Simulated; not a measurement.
## The (0001) surface of hexagonal (lonsdaleite) Si in its 1x1 cell, outermost plane spacing 0.80 Å in the ideal cut

Calculation: PBE (plane waves to 420 eV, PAW).

Slab: 10 atoms, 13.5 Å thick at the start; k 8x8x1, smearing 0.025 eV, dipole-corrected; all atoms relaxed; held to the start's symmetry, so lower structures may exist; no spin (no spin-polarised run to compare, though such a face may carry moments), no spin-orbit, no U. The slab shows no gap over 0.04 eV on its mesh.

```yaml
surface energy (mean of both faces): 1.62 J/m^2
surface_energy_before_relaxation: 1.67 J/m²
work_function_of_the_top_face: 4.68 eV
energy_released_by_relaxation: 0.076 eV
cost: very roughly 23 core-seconds
```
